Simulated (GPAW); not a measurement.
**A self-consistent single point of MgH2 (P4_2/mnm, 6 atoms in the cell) with GPAW**

Computed with PBE, GPAW PAW datasets PBE (gpaw-data 1.0.1) (plane waves; GPAW 25.7.0).

The input file:

```python
from ase import Atoms
from ase.units import GPa
from gpaw import GPAW

atoms = Atoms(['Mg', 'Mg', 'H', 'H', 'H', 'H'],
              cell=[[4.532201, 0.000000, 0.000000],
                    [0.000000, 4.532201, 0.000000],
                    [0.000000, 0.000000, 3.029647]],
              scaled_positions=[[0.500000, 0.500000, 0.500000],
                                [0.000000, 0.000000, 0.000000],
                                [0.695570, 0.695570, 0.000000],
                                [0.304430, 0.304430, 0.000000],
                                [0.804430, 0.195570, 0.500000],
                                [0.195570, 0.804430, 0.500000]],
              pbc=True)

calc = GPAW(mode={'name': 'pw', 'ecut': 850},
            xc='PBE',
            kpts={'size': (6, 6, 9), 'gamma': True},
            occupations={'name': 'fixed-uniform'},
            nbands=-8,
            convergence={'density': 1e-05, 'bands': -6},
            symmetry={'symmorphic': False, 'tolerance': 0.0005},
            maxiter=100)

atoms.calc = calc

energy = atoms.get_potential_energy()
print('Energy (eV):', round(energy, 6))
forces = atoms.get_forces()
print('Forces (eV/Ang):')
print(forces.round(5))
stress = atoms.get_stress()
print('Stress (GPa, Voigt):', (stress / GPa).round(4))
```

Output, abridged:

```
Input parameters:
  convergence: {bands: -6,
                density: 1e-05}
  kpts: {gamma: True,
         size: (6, 6, 9)}
  maxiter: 100
  mode: {ecut: 850,
         name: pw}
  nbands: -8
  occupations: {name: fixed-uniform}
  symmetry: {symmorphic: False,
             tolerance: 0.0005}
  xc: PBE

species:
  Mg:
    name: Magnesium
    Z: 12.0
    valence: 10
    core: 2
    charge: 0.0
    file: Mg.PBE.gz

    # Using partial waves for Mg as LCAO basis

  H:
    name: Hydrogen
    Z: 1.0
    valence: 1
    core: 0
    charge: 0.0
    file: H.PBE.gz

    # Using partial waves for H as LCAO basis

Reference energy: -10949.250426  # eV

Spin-paired calculation

Convergence criteria:
 Maximum [total energy] change in last 3 cyles: 0.0005 eV / valence electron
 Maximum integral of absolute [dens]ity change: 1e-05 electrons / valence electron
 Maximum integral of absolute [eigenst]ate change: 4e-08 eV^2 / valence electron
 Maximum number of scf [iter]ations: 100

Symmetries present (total): 16
Symmetries with fractional translations: 8
324 k-points: 6 x 6 x 9 Monkhorst-Pack grid + [1/12,1/12,0.000000]
50 k-points in the irreducible part of the Brillouin zone
       k-points in crystal coordinates                weights
   0:     0.00000000    0.00000000    0.00000000          1/324
   1:     0.00000000    0.00000000    0.11111111          2/324
   2:     0.00000000    0.00000000    0.22222222          2/324
   [... 7 lines left out ...]
          ...
  49:     0.50000000    0.50000000    0.44444444          2/324

Wave functions: Plane wave expansion
  Cutoff energy: 850.000 eV
  Number of coefficients (min, max): 3475, 3528
  Pulay-stress correction: 0.000000 eV/Ang^3 (de/decut=0.000000)

Occupation numbers: # Uniform distribution of occupation numbers

Eigensolver

Densities:
  Coarse grid: 32*32*24 grid
  Fine grid: 64*64*48 grid
  Total Charge: 0.000000

Density mixing:
  Method: separate
  Backend: pulay
  Linear mixing parameter: 0.05
  old densities: 5
  Damping of long wavelength oscillations: 50

Hamiltonian:
  XC and Coulomb potentials evaluated on a 64*64*48 grid
  External potential:
    NoExternalPotential

XC parameters: PBE with 2 nearest neighbor stencil

Number of atoms: 6
Number of atomic orbitals: 20
Number of bands in calculation: 20
Number of valence electrons: 24
Bands to converge: 14

Density initialized from atomic densities
  20 bands from LCAO basis set

Atomic positions and initial magnetic moments

Positions:
   0 Mg     2.266100    2.266100    1.514824    ( 0.0000,  0.0000,  0.0000)
   1 Mg     0.000000    0.000000    0.000000    ( 0.0000,  0.0000,  0.0000)
   2 H      3.152463    3.152463    0.000000    ( 0.0000,  0.0000,  0.0000)
   3 H      1.379738    1.379738    0.000000    ( 0.0000,  0.0000,  0.0000)
   4 H      3.645838    0.886363    1.514824    ( 0.0000,  0.0000,  0.0000)
   5 H      0.886363    3.645838    1.514824    ( 0.0000,  0.0000,  0.0000)

Unit cell:
           periodic     x           y           z      points  spacing
  1. axis:    yes    4.532201    0.000000    0.000000    32     0.1416
  2. axis:    yes    0.000000    4.532201    0.000000    32     0.1416
  3. axis:    yes    0.000000    0.000000    3.029647    24     0.1262

  Lengths:   4.532201   4.532201   3.029647
  Angles:   90.000000  90.000000  90.000000

Effective grid spacing dv^(1/3) = 0.1363

     iter     time        total  log10-change:
                         energy   eigst   dens
iter:   1 --:--:--   -18.986146   +0.65
iter:   2 --:--:--   -18.873647   +0.16  -0.94
iter:   3 --:--:--   -17.864560   -0.44  -0.97
iter:   4 --:--:--   -17.873565   -1.15  -1.94
iter:   5 --:--:--   -17.875274c  -1.90  -1.99
iter:   6 --:--:--   -17.885559c  -2.74  -1.98
iter:   7 --:--:--   -17.885705c  -3.72  -2.93
iter:   8 --:--:--   -17.885676c  -4.24  -2.93
iter:   9 --:--:--   -17.885557c  -2.56  -3.29
iter:  10 --:--:--   -17.885541c  -2.64  -3.68
iter:  11 --:--:--   -17.885521c  -3.95  -3.90
iter:  12 --:--:--   -17.885521c  -5.88  -4.45
iter:  13 --:--:--   -17.885521c  -7.28  -4.99
iter:  14 --:--:--   -17.885521c  -8.72c -5.04c

Converged after 14 iterations.

Dipole moment: (-0.000000, -0.000000, -0.000000) |e|*Ang

Energy contributions relative to reference atoms: (reference = -10949.250426)

Kinetic:         +9.935004
Potential:       -9.377403
External:        +0.000000
XC:             -18.388214
Entropy (-ST):   +0.000000
Local:           -0.054908
SIC:             +0.000000
--------------------------
Free energy:    -17.885521
Extrapolated:   -17.885521

Showing only first 2 kpts
 Kpt  Band  Eigenvalues  Occupancy
  0    10     -1.31598    2.00000
  0    11     -0.32187    2.00000
  0    12      4.86659    0.00000
  0    13      5.09616    0.00000

  1    10     -1.19459    2.00000
  1    11     -0.31765    2.00000
  1    12      5.06803    0.00000
  1    13      5.16752    0.00000

Fermi level: 2.05208

Gap: 3.875 eV
Transition (v -> c):
  (s=0, k=11, n=11, [0.17, 0.17, 0.11]) -> (s=0, k=29, n=12, [0.33, 0.33, 0.44])
Direct/indirect transitions are different
Direct gap: 4.698 eV
Transition at: (s=0, k=29, n=11, [0.33, 0.33, 0.44])
Energy (eV): -17.885521

Forces in eV/Ang:
  0 Mg    0.00000   -0.00000    0.00000
  1 Mg    0.00000    0.00000    0.00000
  2 H    -0.00312   -0.00312    0.00000
  3 H     0.00312    0.00312    0.00000
  4 H     0.00312   -0.00312    0.00000
  5 H    -0.00312    0.00312    0.00000

Stress tensor:
     0.003495    -0.000000     0.000000
    -0.000000     0.003495     0.000000
     0.000000     0.000000     0.006132
Stress (GPa, Voigt): [ 0.56    0.56    0.9825  0.      0.     -0.    ]
```

The run converged in 14 iterations. GPAW prints stress with tension positive.

The starting cell comes from a database of computed structures (which also holds hypothetical and non-ambient phases and stackings), without a prior relaxation at this level. Its lattice was rescaled by a random factor within 2.5 % of one.

Cost on one core of a shared machine: roughly 30 s.
